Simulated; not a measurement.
Take Nb in the bcc (W type) structure (space group Im-3m, No. 229; a = 3.273 Å; relaxed with 0.1 eV smearing) as the base.

Structures relaxed with DFT with PBEsol, PAW potentials and a 420 eV plane-wave cutoff, no SOC.

Base:

Simulated powder pattern, Cu Kα1, λ = 1.54056 Å (kinematic, ideal powder, no thermal factors, no anomalous dispersion; the 14 strongest lines at most, above 2 %, up to 2θ = 90°):

```json
[
 {"2θ (°)": "38.88", "I/Imax (%)": "100", "hkl": "(110)"},
 {"2θ (°)": "56.16", "I/Imax (%)": "17", "hkl": "(200)"},
 {"2θ (°)": "70.41", "I/Imax (%)": "33", "hkl": "(211)"},
 {"2θ (°)": "83.47", "I/Imax (%)": "11", "hkl": "(220)"}
]
```

The change: every lattice vector is stretched by 0.50 %; the atoms relax in the strained cell.

After the change:

Simulated powder pattern, Cu Kα1, λ = 1.54056 Å (kinematic, ideal powder, no thermal factors, no anomalous dispersion; the 14 strongest lines at most, above 2 %, up to 2θ = 90°):

```
2θ (°)  d (Å)  I/Imax (%)    hkl
------  -----  ----------  -----
38.68   2.326         100  (110)
55.86   1.645          17  (200)
70.01   1.343          33  (211)
82.96   1.163          11  (220)
```

The indices refer to the base's conventional cell; one index is shown for lines that coincide.

No phonon test of stability was made. The final runs are not spin-polarised.
